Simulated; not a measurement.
Energy of PbSe (space group No. 63) less that of rock-salt PbSe, by level of theory

No measured value is used here.

```
level (code)           value (meV/atom)
---------------------  ----------------
LDA                          …
PBE                         49
PBE-D4                      41
r²SCAN-D4                   36
r²SCAN+rVV10                34
```

Q: Fill in the missing entries.

A: 
- LDA, value (meV/atom): 43

Density-functional levels without +SOC have no spin–orbit coupling. LDA, PBE, PBE-D4, r²SCAN-D4, r²SCAN+rVV10: the relaxation could not lower the start's symmetry, so the cell can be a saddle point above a distorted one. PBE-D4: a distance lies near a switch of the dispersion term, which can move the cell. Each level is taken at its own relaxed cell. The program's density-functional and Hartree–Fock values are scalar-relativistic unless marked +SOC, with PAW data made under PBE.
